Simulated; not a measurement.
## PbTe, pressure series

Base system: PbTe in the rock salt structure (space group Fm-3m, No. 225; a = 6.5695 Å).

Cell and atoms are relaxed at each pressure.

Level of theory: Kohn–Sham DFT with the PBE functional, run with PAW and 420 eV plane waves, spin-orbit coupling left out.

Two rows of this table had their results exchanged by mistake.

```
pressure           volume per atom (Å³)  shortest distance (Å)  band gap
-----------------  --------------------  ---------------------  --------
pressure −2 GPa                   37.60                  3.350   0.92 eV
pressure −1 GPa                   36.43                  3.315   0.88 eV
pressure 0.9 GPa                  34.67                  3.261   0.79 eV
pressure 2.1 GPa                  33.75                  3.232   0.73 eV
pressure 4.5 GPa                  28.12                  3.041   0.23 eV
pressure 9 GPa                    30.13                  3.112   0.45 eV
pressure 15 GPa                   32.25                  3.183   0.63 eV
pressure 22.5 GPa                 26.29                  2.974      zero
```

Question: Which two?

Answer: The rows for pressure 4.5 GPa and pressure 15 GPa: the volume has to fall steadily with pressure, so 32.25 Å³ belongs to pressure 4.5 GPa and 28.12 Å³ to pressure 15 GPa.

With Pb and Te present, leaving out spin-orbit coupling can change the band edges. Load acts through the strain it causes; cell and atoms are relaxed under it. Whether these cells are dynamically stable was not tested. Competing high-pressure phases were not computed. All final runs are without spin polarisation. Gaps under 0.05 eV, about the width of the smearing, are given as zero. A zero or small gap of PbTe under pressure 15 GPa and PbTe under pressure 22.5 GPa can be the functional's error rather than a property of the material.
